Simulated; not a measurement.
## Effect of biaxial strain +1.50 %, plane normal [001], relaxed out of plane on PtSe2

Start from PtSe2 in the CdI2 type structure (space group P-3m1, No. 164; a = 3.772 Å, c = 4.821 Å; layered; relaxed with 0.1 eV smearing). Axes: x lies along a and z along c of the hexagonal cell.

Now apply this change: biaxial strain +1.50 %, plane normal [001], relaxed out of plane (Cartesian); in-plane vectors clamped, the third vector and the atoms free.

All numbers come from PBE-D3(BJ) (PAW; 420 eV plane waves; no spin-orbit coupling). Settings: 18×18×12 k-points, 0.1 eV Fermi–Dirac smearing.

```tsv
quantity	base	changed	shift
volume per atom	19.80 Å³	20.00 Å³	+0.20 Å³
space group	P-3m1 (No. 164)	P-3m1 (No. 164)	–
shortest interatomic distance	2.526 Å	2.539 Å	+0.013 Å
pressure (mean of the normal stresses, compression positive)	0.0 GPa	-1.9 GPa	-1.9 GPa
band gap	zero	zero	–
out-of-plane strain	–	-1.96 %	–
mean in-plane stress (compression positive)	–	-2.8 GPa	–
```

Stability against distortions was not tested. All final runs are without spin polarisation. Bulk PtSe2 is a semimetal, in line with the zero gap found here. The band overlap depends on the functional and the layer spacing, and a single layer is a semiconductor.
